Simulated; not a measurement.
**TiO2: response to strain**

Base system: TiO2 in the rutile structure (space group P4_2/mnm, No. 136).

```
CELL_PARAMETERS angstrom
      4.54810     0.00000     0.00000
      0.00000     4.54810     0.00000
      0.00000     0.00000     2.91711
ATOMIC_POSITIONS crystal
  Ti 0.00000 0.00000 0.00000
  Ti 0.50000 0.50000 0.50000
  O  0.30396 0.30396 0.00000
  O  0.80396 0.19604 0.50000
  O  0.19604 0.80396 0.50000
  O  0.69604 0.69604 0.00000
```

Cartesian axes are those of the cell as printed.

Strains are applied to the cell and any free atomic positions relax; under biaxial strain the out-of-plane vector relaxes too.

Calculations: unnamed code, LDA, PAW, cutoff 420 eV, no SOC.

Notes on the quantities. in-plane stress: mean in-plane stress (compression positive).

| case | out-of-plane strain | shortest interatomic distance | electron mass | in-plane stress | band gap |
|---|---|---|---|---|---|
| base | – | 1.928 Å | 0.52 mₑ along c, 1.1 mₑ across (at Γ) | – | 1.86 eV |
| biaxial strain −3.00 %, plane normal [001], relaxed out of plane | +2.27 % | 1.896 Å | 0.53 mₑ out of plane, 1.0 mₑ in plane (at Γ) | +13.1 GPa | 1.90 eV |
| biaxial strain −2.40 %, plane normal [001], relaxed out of plane | +1.77 % | 1.907 Å | 0.52 mₑ out of plane, 1.1 mₑ in plane (at Γ) | +10.4 GPa | 1.88 eV |
| biaxial strain −1.80 %, plane normal [001], relaxed out of plane | +1.29 % | 1.918 Å | 0.52 mₑ out of plane, 1.1 mₑ in plane (at Γ) | +7.6 GPa | 1.87 eV |
| biaxial strain −1.20 %, plane normal [001], relaxed out of plane | +0.84 % | 1.928 Å | 0.52 mₑ out of plane, 1.1 mₑ in plane (at Γ) | +5.0 GPa | 1.86 eV |
| biaxial strain −0.60 %, plane normal [001], relaxed out of plane | +0.41 % | 1.928 Å | 0.52 mₑ out of plane, 1.1 mₑ in plane (at Γ) | +2.5 GPa | 1.86 eV |

Masses are band curvatures over ±0.01 Å⁻¹ around the edge. No phonon test of stability was made. All final runs are without spin polarisation.
